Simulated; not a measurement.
The reference is CdGa2Te4 (space group I-4, No. 82; a = 6.1049 Å, c = 11.7879 Å). Axes: x, y, z lie along a, b, c of the conventional cell.

Calculations: PBEsol, PAW, 420 eV (no spin-orbit coupling).

Before the change:

* **Valley order**: Γ 1.13 eV; M (1/2, 1/2, 1/2) 1.14 eV; X (0, 0, 1/2) 1.25 eV

Perturbation: the cell is stretched by 0.75 % along x with no lateral relaxation; the atoms relax in the strained cell.

Question: What happens to the valley order?

Answer: The valley order (the lowest conduction-band minima on the path, energy above the VBM, named in the base's zone) changes from Γ 1.13 eV; M (1/2, 1/2, 1/2) 1.14 eV; X (0, 0, 1/2) 1.25 eV to Γ 1.10 eV; M (1/2, 1/2, 1/2) 1.16 eV; X (1/2, 1/2, 0) 1.23 eV; X (0, 0, 1/2) 1.24 eV.

Question: Predict the new stress.

Answer: The stress (xx, yy, zz, yz, xz, xy; compression positive) is (-0.33, -0.14, -0.17, 0.00, 0.00, 0.00) GPa.

Question: Predict the new largest internal atomic displacement.

Answer: The largest internal atomic displacement comes out as 0.011 Å.

Spin-orbit coupling, missing from the scalar runs, can matter with Te. The levels and masses belong to the bands next to the band gap. No phonon test of stability was made.
